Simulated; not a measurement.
Structures of equal composition on the (331) surface of diamond: Cl on a one-bond C at depth 0.0 Å, H on the other 5 dangling bonds; Cl on a one-bond C at depth 0.2 Å, H on the other 5 dangling bonds; Cl on a one-bond C at depth 0.8 Å, H on the other 5 dangling bonds. The slabs share one bottom face, and each structure is named by its start. These are constructed structures in small cells; real faces may alloy, dewet or reconstruct in larger ones, and not all known structures of the face are among them. Slabs of about 10 Å with all that they carry, Fermi-Dirac smearing of 0.025 eV. Bottom of the slabs: built like the top, H on every dangling bond, free. Relaxed from the named starts with such symmetry as they have, on meshes of like density; energies extrapolated to zero smearing; no spin-orbit coupling, no U. Spin-polarised runs, if any, are marked in brackets, and their order is one that fits the cell; the others ran without spin. Where a second, spin-polarised start was run, the lower counts.

The numbers are results of PBE (plane waves to 420 eV, PAW), not measurements.

**Question.** Order them by energy per 1x1 cell (lowest first) at the level PBE.

**Answer.** Cl on a one-bond C at depth 0.0 Å, H on the other 5 dangling bonds (0.000 eV, gap 2.42 eV on the mesh), Cl on a one-bond C at depth 0.2 Å, H on the other 5 dangling bonds (0.248 eV, gap 2.42 eV on the mesh), Cl on a one-bond C at depth 0.8 Å, H on the other 5 dangling bonds (0.526 eV, gap 2.40 eV on the mesh)
